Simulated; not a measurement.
**A computed series for Au: response to strain**

Take Au in the fcc (Cu type) structure (space group Fm-3m, No. 225; a = 4.1579 Å; relaxed with 0.1 eV smearing) as the base. Axes: x, y, z lie along the cube axes.

Strains are applied to the cell and any free atomic positions relax; under biaxial strain the out-of-plane vector relaxes too.

The values are results of PBE (PAW, no spin-orbit coupling), not measurements.

Candidates:
(a) biaxial strain −1.25 %, plane normal [111], relaxed out of plane
(b) biaxial strain +1.25 %, plane normal [111], relaxed out of plane
(c) biaxial strain +2.50 %, plane normal [111], relaxed out of plane
(d) biaxial strain −0.83 %, plane normal [111], relaxed out of plane
(e) biaxial strain +1.67 %, plane normal [111], relaxed out of plane

Problem. Order them by out-of-plane strain, highest first.

Solution. (a) biaxial strain −1.25 %, plane normal [111], relaxed out of plane (+1.88 %), (d) biaxial strain −0.83 %, plane normal [111], relaxed out of plane (+1.26 %), (b) biaxial strain +1.25 %, plane normal [111], relaxed out of plane (-1.82 %), (e) biaxial strain +1.67 %, plane normal [111], relaxed out of plane (-2.37 %), (c) biaxial strain +2.50 %, plane normal [111], relaxed out of plane (-3.42 %)

Stability against distortions was not tested.
